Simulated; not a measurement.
Starting geometry of a relaxation of a model of amorphous Hf18O27N6, as a machine-learned potential (CHGNet) left it. It is a model cell: composition and starting density were chosen by hand, and all elements were melted together.

```yaml
crystal:
  lattice:
    - [8.65905, 0.00000, 0.00000]
    - [0.00000, 8.65905, 0.00000]
    - [0.00000, 0.00000, 8.65905]
  atoms:
    - { symbol: Hf, position: [0.68904, 0.13199, 0.89552] }
    - { symbol: Hf, position: [0.33354, 0.78328, 0.05423] }
    - { symbol: Hf, position: [0.44801, 0.54217, 0.75951] }
    - { symbol: Hf, position: [0.25358, 0.14576, 0.83082] }
    - { symbol: Hf, position: [0.68463, 0.33141, 0.46444] }
    - { symbol: Hf, position: [0.97129, 0.89019, 0.01372] }
    - { symbol: Hf, position: [0.18095, 0.96322, 0.35913] }
    - { symbol: Hf, position: [0.42670, 0.21021, 0.18499] }
    - { symbol: Hf, position: [0.93463, 0.09998, 0.63007] }
    - { symbol: Hf, position: [0.49840, 0.96381, 0.58875] }
    - { symbol: Hf, position: [0.78739, 0.96524, 0.31182] }
    - { symbol: Hf, position: [0.00919, 0.29944, 0.20974] }
    - { symbol: Hf, position: [0.96791, 0.63940, 0.37113] }
    - { symbol: Hf, position: [0.74970, 0.71113, 0.68749] }
    - { symbol: Hf, position: [0.48004, 0.63498, 0.40464] }
    - { symbol: Hf, position: [0.71806, 0.50108, 0.08240] }
    - { symbol: Hf, position: [0.24857, 0.33941, 0.51876] }
    - { symbol: Hf, position: [0.04430, 0.50537, 0.82330] }
    - { symbol: O, position: [0.58910, 0.10507, 0.39361] }
    - { symbol: O, position: [0.21785, 0.19618, 0.32777] }
    - { symbol: O, position: [0.47996, 0.06143, 0.82017] }
    - { symbol: O, position: [0.00798, 0.05046, 0.18955] }
    - { symbol: O, position: [0.74864, 0.24421, 0.67958] }
    - { symbol: O, position: [0.65357, 0.59137, 0.87538] }
    - { symbol: O, position: [0.48854, 0.77219, 0.71269] }
    - { symbol: O, position: [0.25188, 0.59874, 0.89817] }
    - { symbol: O, position: [0.46079, 0.37793, 0.36115] }
    - { symbol: O, position: [0.15077, 0.77133, 0.19429] }
    - { symbol: O, position: [0.11997, 0.46341, 0.34094] }
    - { symbol: O, position: [0.73263, 0.95276, 0.68869] }
    - { symbol: O, position: [0.50070, 0.64559, 0.16213] }
    - { symbol: O, position: [0.39072, 0.32014, 0.71579] }
    - { symbol: O, position: [0.30423, 0.56261, 0.56116] }
    - { symbol: O, position: [0.36157, 0.83396, 0.42968] }
    - { symbol: O, position: [0.65780, 0.80591, 0.44240] }
    - { symbol: O, position: [0.73856, 0.98706, 0.07293] }
    - { symbol: O, position: [0.27342, 0.06412, 0.58546] }
    - { symbol: O, position: [0.93818, 0.58789, 0.60188] }
    - { symbol: O, position: [0.25094, 0.25999, 0.03376] }
    - { symbol: O, position: [0.19535, 0.92617, 0.91637] }
    - { symbol: O, position: [0.93621, 0.07136, 0.86588] }
    - { symbol: O, position: [0.38623, 0.98281, 0.15979] }
    - { symbol: O, position: [0.85413, 0.75406, 0.19417] }
    - { symbol: O, position: [0.93000, 0.71722, 0.86074] }
    - { symbol: O, position: [0.87870, 0.18625, 0.40778] }
    - { symbol: N, position: [0.81509, 0.45973, 0.30553] }
    - { symbol: N, position: [0.61772, 0.53495, 0.57497] }
    - { symbol: N, position: [0.08714, 0.28946, 0.69271] }
    - { symbol: N, position: [0.60442, 0.29680, 0.04882] }
    - { symbol: N, position: [0.93747, 0.41650, 0.01111] }
    - { symbol: N, position: [0.97950, 0.89747, 0.46724] }
```

All values below come from PBE, scalar-relativistic without spin-orbit coupling (plane waves to 420 eV, PAW). Sampling: one k-point at (1/4, 1/4, 1/4); Fermi-Dirac width 0.02 eV; no spin polarisation. The cell may change its shape at fixed volume.

Bonds are counted up to Hf-Hf 3.34 Å, Hf-O 2.78 Å, Hf-N 2.68 Å, O-O 1.58 Å, O-N 1.64 Å, N-N 1.70 Å. Two cations that share two anions don't count as bonded, nor two that share one unless they lie closer than Hf-Hf 3.25 Å.

**Question.** What does the relaxation do?

**Answer.** The energy falls by 9 meV/atom in 12 steps, and the largest force component goes from 0.45 to 0.014 eV/Å. Self-consistency was reached. Stress components of up to 1.1 GPa stay. Mean coordination at one set of cut-offs (metal atoms count anions alone where O, N, F or Cl are present): Hf 6.28 to 6.33, O 3.37 to 3.41, N 3.67 to 3.67.

**Question.** Which 12 atoms move most, and how (Å, apart from the cell's own change and a common shift)?

**Answer.** 
```csv
atom,dx,dy,dz
O41,0.33,0.00,-0.09
Hf4,-0.18,-0.01,0.00
O37,-0.13,-0.06,0.07
O25,0.00,-0.02,0.16
O36,0.08,0.10,-0.05
O30,0.01,0.07,0.11
Hf10,-0.09,-0.04,0.09
N49,-0.09,0.04,-0.07
O39,-0.11,-0.01,0.05
O34,-0.04,-0.03,0.11
N50,-0.01,-0.07,-0.09
Hf18,0.02,0.06,-0.10
```
